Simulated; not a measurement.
**Response to strain in BP**

Start from BP in the zinc blende structure (space group F-43m, No. 216; a = 4.548 Å). Axes: x, y, z lie along the cube axes.

Strains are applied to the cell and any free atomic positions relax; under biaxial strain the out-of-plane vector relaxes too; under stress the whole cell relaxes.

Level of theory: PBE, no spin-orbit coupling, earlier PAW set.

```json
[
 {"variant": "base", "band gap": "1.25 eV", "gap character": "–", "smallest direct gap": "3.39 eV"},
 {"variant": "biaxial strain −0.91 %, plane normal [001], relaxed out of plane", "band gap": "1.13 eV", "gap character": "indirect, Γ → conduction valleys along x and y", "smallest direct gap": "3.35 eV"},
 {"variant": "biaxial strain +1.79 %, plane normal [001], relaxed out of plane", "band gap": "0.92 eV", "gap character": "indirect, Γ → conduction valley along z", "smallest direct gap": "3.10 eV"},
 {"variant": "uniaxial strain ε_zz = −5.10 %", "band gap": "0.39 eV", "gap character": "indirect, Γ → conduction valley along z", "smallest direct gap": "2.96 eV"},
 {"variant": "uniaxial strain ε_zz = −1.63 %", "band gap": "?", "gap character": "indirect, Γ → conduction valley along z", "smallest direct gap": "?"},
 {"variant": "uniaxial stress, 2 GPa tension along z", "band gap": "?", "gap character": "indirect, Γ → conduction valleys along x and y", "smallest direct gap": "3.35 eV"}
]
```

Q: What belongs in the blanks?

A: 
- uniaxial strain ε_zz = −1.63 %, band gap: 0.98 eV
- uniaxial strain ε_zz = −1.63 %, smallest direct gap: 3.25 eV
- uniaxial stress, 2 GPa tension along z, band gap: 1.20 eV

Stability under load was not tested beyond the relaxation. Labels are those of the standard path for the cell's own space group.
